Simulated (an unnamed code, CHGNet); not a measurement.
## Lattice parameter a of fluorite LaH2 at several levels of theory

No measured value is used here.

```
level (code)           value (Å)
---------------------  ---------
CHGNet 0.3.0 (CHGNet)          ?
LDA (unnamed code)               5.558
PBE (unnamed code)               5.661
PBEsol (unnamed code)            5.596
PBE-D4 (unnamed code)            5.575
rVV10 (unnamed code)             5.684
r²SCAN-D4 (unnamed code)             ?
```

**Question.** Some entries are withheld; supply them.

**Answer.** 
- CHGNet 0.3.0 (CHGNet), value (Å): 5.645
- r²SCAN-D4 (unnamed code), value (Å): 5.637

CHGNet 0.3.0, LDA, PBE, PBEsol, PBE-D4, rVV10, r²SCAN-D4: the relaxation could not lower the start's symmetry, so the cell can be a saddle point above a distorted one. The unnamed code's density-functional and Hartree–Fock values are scalar-relativistic unless marked +SOC, with PAW data made under PBE.

Machine-learned potentials (CHGNet 0.3.0) are trained on DFT data, which may include these solids.
